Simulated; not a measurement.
Start from WSe$_{2}$ in the 2H-MoS2 type structure (space group P6_3/mmc, No. 194; a = 3.231 Å, c = 12.411 Å).

It is then changed as follows: the layers are restacked (two layers a cell, second turned by 180° and shifted by [0, 0], start P6_3/mmc, shifts in units of the in-plane vectors) and relaxed. This stacking is the 2H one again, so the crystal is the same as at the start.

Levels (PAW): PBEsol-D3(BJ) (420 eV, no spin-orbit coupling); r2SCAN (500 eV, without spin-orbit coupling).

The geometry is relaxed with PBEsol-D3(BJ).

| Quantity | Value |
|---|---|
| PBEsol-D3(BJ) band gap | 0.67 eV |
| PBEsol-D3(BJ) smallest direct gap | 1.65 eV |
| PBEsol-D3(BJ) width of the top valence band | 1.64 eV |
| PBEsol-D3(BJ) gap character | indirect, Γ → K–Γ (47 % along) |

**Question.** Predict the band gap, smallest direct gap, width of the top valence band and gap character from r2SCAN.

**Answer.** The band gap increases by 0.15 eV (0.67 eV → 0.83 eV); the smallest direct gap grows by 0.16 eV, from 1.65 eV to 1.81 eV; the width of the top valence band grows by 0.07 eV to 1.71 eV; the gap character (in this cell's own zone, which can be folded) is still indirect, Γ → K–Γ (47 % along).

The other levels were not relaxed again; they use the same geometry. Spin-orbit coupling is missing from the scalar runs, and it is large for W. Each relaxation kept the symmetry of its starting cell; stability was not tested.
